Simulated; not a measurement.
Take Al2Pt (space group Fm-3m, No. 225) as the base.

```xyz
3
Lattice="0.0000 2.9731 2.9731 2.9731 0.0000 2.9731 2.9731 2.9731 0.0000" Properties=species:S:1:pos:R:3 pbc="T T T"
Al     1.4865     1.4865     1.4865
Al     4.4596     4.4596     4.4596
Pt     0.0000     0.0000     0.0000
```

Cartesian axes are those of the cell as printed.

Computed with PBE (PAW, no SOC).

Before the change:

| Quantity | Result |
|---|---|
| Shortest interatomic distance | 2.575 Å |

Now apply this change: a free-standing slab of 4 layers (12 atoms, 3 a layer) is cut normal to [111], with 15 Å of vacuum and the in-plane cell held at bulk.

Q: How does this affect the change of the spacing d12 from its bulk value of 0.858 Å?

A: The change of the spacing d12 from its bulk value of 0.858 Å is -31.0 %.

Q: What does the calculation give for the excess energy per area of both faces after the change?

A: The excess energy per area of both faces (slab less bulk energy over the cell's area: twice a surface energy) is 2.3 J/m² (uncertain by up to 0.1 J/m²).

Q: What does the calculation give for the shortest interatomic distance after the change?

A: The shortest interatomic distance drops by 0.076 Å to 2.499 Å.

The excess energy carries the mismatch between the slab's and the bulk's meshes. Whether these cells are dynamically stable was not tested. All final runs are without spin polarisation.
